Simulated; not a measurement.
Starting structure for CH3 on the 1x1 (111) surface of fcc Ni, ferromagnetic, one in a 2x2 cell, started at the site 'hollow Ni-Ni-Ni over Ni at depth 4.0 Å'.

```
CELL_PARAMETERS angstrom
      4.97715     0.00000     0.00000
     -2.48857     4.31034     0.00000
      0.00000     0.00000    25.50000
ATOMIC_POSITIONS crystal
  Ni 0.16667 0.33333 0.38155
  Ni 0.16667 0.83333 0.38155
  Ni 0.66667 0.33333 0.38155
  Ni 0.66667 0.83333 0.38155
  Ni 0.33333 0.16667 0.46024
  Ni 0.33333 0.66667 0.46024
  Ni 0.83333 0.16667 0.46024
  Ni 0.83333 0.66667 0.46024
  Ni 0.00000 0.00000 0.53976
  Ni 0.00000 0.50000 0.53976
  Ni 0.50000 0.00000 0.53976
  Ni 0.50000 0.50000 0.53976
  Ni 0.16667 0.33333 0.61845
  Ni 0.16667 0.83333 0.61845
  Ni 0.66667 0.33333 0.61845
  Ni 0.66667 0.83333 0.61845
  C  0.33333 0.16667 0.67492
  H  0.54028 0.16667 0.68943
  H  0.33333 0.37361 0.68943
  H  0.12639 0.95972 0.68943
```

These are PBE (plane waves to 420 eV, PAW) values and carry that method's errors.

Set-up: 20 atoms, 6.0 Å thick at the start under the adsorbate (thin: gaps and levels are the slab's own); mesh 7x7x1; 0.1 eV smearing; dipole correction on; 8 atoms held, the rest relaxed; start symmetry kept, larger cells not searched; spin-polarised, no spin-orbit, no U, no dispersion correction. Held atoms (counted from 1): 1, 2, 3, 4, 5, 6, 7, 8.

Problem. Which atoms move most when this structure relaxes, how far, and what energy is gained?

Solution. the energy falls by 0.41 eV. The run ends with a moment of 9.9 μB a cell. At the end it is bonded to 3 Ni. In PBE it is, or lies within 0.03 eV of, the lowest of the starts that converged. Moves over a fifth of the largest (Å, atoms counted from 1):

| atom | Δx | Δy | Δz |
|---|---|---|---|
| H18 | -0.14 | 0.51 | 0.21 |
| H19 | -0.38 | -0.38 | 0.21 |
| H20 | 0.51 | -0.14 | 0.21 |
| C17 | 0.00 | 0.00 | 0.15 |

Path of the relaxation:

| step | E − E_final (eV) | largest force component (eV/Å) |
|---|---|---|
| 1 | 0.408 | 0.645 |
| 2 | 0.170 | 0.453 |
| 3 | 0.058 | 0.727 |
| 4 | 0.003 | 0.121 |
| 5 | 0.000 | 0.032 |
| 6 | 0.000 | 0.006 |
